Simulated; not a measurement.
A user runs the unnamed code on CrO₂ (P4_2/mnm, 6 atoms in the cell) and asks whether the run is sound. The aim is a self-consistent single point with DFT, PBE, plane waves, default PAW files.

Cell that was meant: a = 4.3117 Å, b = 4.3117 Å, c = 2.8495 Å, α = 90.00°, β = 90.00°, γ = 90.00°.

Part of the input:

Unnamed-code input:
```yaml
    - { symbol: O, position: [0.697260, 0.302740, 0.500000] }
basis:
  ecutwfc: 30.9 Ry
  ecutrho_ratio: 1
kpoints:
  mp_grid:
    grid: [7, 7, 10]
```

Output (repeated stretches shortened):

```
WARN basis.ecutrho_ratio = 1 (ecutrho = 420.4159175005146 eV) is below the records' recommended cutoff
   [... lines left out ...]
Magnetic group: BNS 136.495 (UNI 1155), of the structure as read, at distance tolerance 3.8e-5 Å
k-points: 60 of 490
Initial density: superposition of atomic densities (chi_scale 0.1, normalization cell, long waves kept (reshape's long-wave potential 0.00 eV rms))
Starting moments: Σ|m| = 6 μB on 2 of 6 sites
Initial wavefunctions: pseudopotential atomic-orbital guess
Eigensolver: davidson
Functional: x = pbe(κ = 0.804, μ = 0.2195149727645171), c = pbe(β = 0.06672455060314922)
SCF iter   1: F=—  HF=-9029.131810 eV  |F-HF|=—  |Δ(HF+E_count)|=         —  Δρ=7.16e-2 (↑7.16e-2 ↓4.93e-2)  dr2=4.70e0  dr2_m=6.55e-1  M=4.000 μB ∫|m|=4.393 μB  β_m=0.30  ethr=3.10e-3  ⟨swp⟩=5.1  Hψ=13562  notcnv=0
Mixer restart at iter 1: flushing history
all-band conjugate gradients solve this SCF's bands
preconditioner: auto → Kerker (q_TF=auto, 2.720 Å⁻¹)
   [... lines left out ...]
SCF iter  11: F=—  HF=-9027.341155 eV  |F-HF|=—  |Δ(HF+E_count)|=   1.84e-6  S|Δr|=    0.00e0  Δρ=2.55e-5 (↑2.55e-5 ↓1.79e-5)  dr2=1.04e-6  dr2_m=2.20e-8  M=4.000 μB ∫|m|=4.498 μB  β_m=0.83  ethr=1.44e-8  ⟨swp⟩=1.6  Hψ=4429  notcnv=0  defer=120
SCF iter  12: F=-9027.341155 eV  HF=-9027.341155 eV  |F-HF|=2.39e-8  |Δ(HF+E_count)|=   1.38e-7  S|Δr|=    0.00e0  Δρ=4.36e-6 (↑4.36e-6 ↓3.52e-6)  dr2=4.34e-8  dr2_m=3.26e-10  M=4.000 μB ∫|m|=4.498 μB  ethr=1.92e-10  ⟨swp⟩=8.1  Hψ=15611  notcnv=0
SCF 1 converged in 12 iterations: F = -9027.341155 eV  dr2 = 4.34e-8
Stability not checked (fill_not_monotonic)
Magnetization: 4.0000 μB (28.0000 up, 24.0000 down)
Absolute magnetization: 4.4992 μB (∫|ρ↑−ρ↓|, with the PAW one-centre terms)
Spin contamination: 0.0814 ħ² per cell (⟨S²⟩ above its minimum at these occupations)
Per-site moments (μB) at R_I (Å): [(1.6505799525739364, 0.7614861823177689), (1.6505799525739366, 0.7614861823177689), (-0.031840543422195854, 0.7614861823177689), (-0.031840543422195645, 0.7614861823177689), (-0.03184054342219574, [...]
Free energy (F): -9027.341155 eV
   [... lines left out ...]
Fermi energy:    12.197772 eV
   [... lines left out ...]
  P = ⅓ Tr σ = 20.1959 GPa (201.959 kbar)
  The stress holds the Pulay correction, which leaves out the density cutoff's part. Without it, at fixed plane waves, as pw.x and ABINIT print it …
settings of this run that can trade accuracy for cost: basis.ecutrho_ratio < 4. Do not mix this run's numbers with those of runs without the same settings …
```

Task: Is this run sound? If not, what is wrong?

Result: The run is not sound. The fault is a density cutoff or grid that is too coarse. The charge density holds wave vectors up to twice those of the orbitals (four times the energy cutoff), and augmentation charges need more still. To fix it, restore the density cutoff. The run converged in 12 iterations without an error; against the sound input the free energy falls by 146 meV/atom, the pressure goes from 24.59 to 20.20 GPa, the largest force goes from 0.138 to 0.166 eV/Å and the size of the net moment stays at 0.67 μB/atom. The full log also holds (shortened here): “WARN basis.ecutrho_ratio = 1 (ecutrho = 420.4159175005146 eV) is below the records' recommended cutoff”. At a fixed set of plane waves, without the program's Pulay estimate, the pressure is 18.94 GPa against 23.64 GPa.

The sound input it was made from differs as follows (other fixes are possible):
```diff
-  ecutrho_ratio: 1
```

With that input, the run converged in 12 iterations: free energy E − TS (on the zero of these files) -9026.4647 eV; Fermi level (on the code's own zero) 12.21 eV; pressure 24.59 GPa; largest force (vector length) 0.138 eV/Å; size of the cell's spin moment 4.00 μB (DFT, PBE, plane waves, default PAW files).

On the sound input: the starting cell comes from a database of computed structures (which also holds hypothetical and non-ambient phases and stackings), without a prior relaxation at this level. Its lattice was rescaled by a random factor within 2.5 % of one. The magnetic order is the one reached from the typed start; others were not searched systematically. With a pressure of about 25 GPa the cell is away from its equilibrium volume at this level. The unnamed code's pressure includes its estimate of the finite-basis (Pulay) stress. Without the estimate this run gives 23.64 GPa.
